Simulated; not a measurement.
```yaml
crystal:
  lattice:
    - [4.17559, 0.00000, 0.00000]
    - [0.00000, 4.17559, 0.00000]
    - [0.00000, 0.00000, 35.99717]
  atoms:
    - { symbol: Zn, position: [0.00000, 0.00000, 0.00345] }
    - { symbol: Se, position: [0.50000, 0.00000, 0.04214] }
    - { symbol: Zn, position: [0.50000, 0.50000, 0.08069] }
    - { symbol: Se, position: [0.00000, 0.50000, 0.11910] }
    - { symbol: Zn, position: [0.00000, 0.00000, 0.15754] }
    - { symbol: Se, position: [0.50000, 0.00000, 0.19597] }
    - { symbol: Zn, position: [0.50000, 0.50000, 0.23440] }
    - { symbol: Se, position: [0.00000, 0.50000, 0.27283] }
    - { symbol: Zn, position: [0.00000, 0.00000, 0.31125] }
    - { symbol: Se, position: [0.50000, 0.00000, 0.34969] }
    - { symbol: Zn, position: [0.50000, 0.50000, 0.38811] }
    - { symbol: Se, position: [0.00000, 0.50000, 0.42666] }
    - { symbol: Zn, position: [0.00000, 0.00000, 0.46535] }
    - { symbol: Te, position: [0.50000, 0.00000, 0.51017] }
    - { symbol: Zn, position: [0.50000, 0.50000, 0.55491] }
    - { symbol: Te, position: [0.00000, 0.50000, 0.59978] }
    - { symbol: Zn, position: [0.00000, 0.00000, 0.64464] }
    - { symbol: Te, position: [0.50000, 0.00000, 0.68952] }
    - { symbol: Zn, position: [0.50000, 0.50000, 0.73440] }
    - { symbol: Te, position: [0.00000, 0.50000, 0.77928] }
    - { symbol: Zn, position: [0.00000, 0.00000, 0.82416] }
    - { symbol: Te, position: [0.50000, 0.00000, 0.86902] }
    - { symbol: Zn, position: [0.50000, 0.50000, 0.91389] }
    - { symbol: Te, position: [0.00000, 0.50000, 0.95863] }
```

Computed with PBE (plane waves to 420 eV, PAW). No spin–orbit coupling; with elements this heavy it can move edges by tenths of an eV. Its k-point mesh 6×6×1, Fermi–Dirac width 0.01 eV.

Question: This cell holds two materials in layers. Name them, and give its gap and band alignment.

Answer: A (001) superlattice of 6 double layers of ZnSe and 6 of ZnTe (both in the zinc blende type), in-plane lattice that of ZnSe strained by +3 %; the cell holds Zn12Se6Te6. Offsets are the edge of ZnTe less that of ZnSe.
The strain of bulk ZnSe held on this lattice, in plane and along the normal comes out as +3.01 %, then -3.48 %, the strain of bulk ZnTe held on this lattice, in plane and along the normal comes out as -4.45 %, then +4.59 % and the PBE gap of the superlattice over the mesh and listed points off it is 0.70 eV. The valence offset, ZnTe less ZnSe (PBE) is +0.61 eV and the conduction offset, ZnTe less ZnSe (PBE) is +0.80 eV. The alignment (PBE) is type II (staggered).
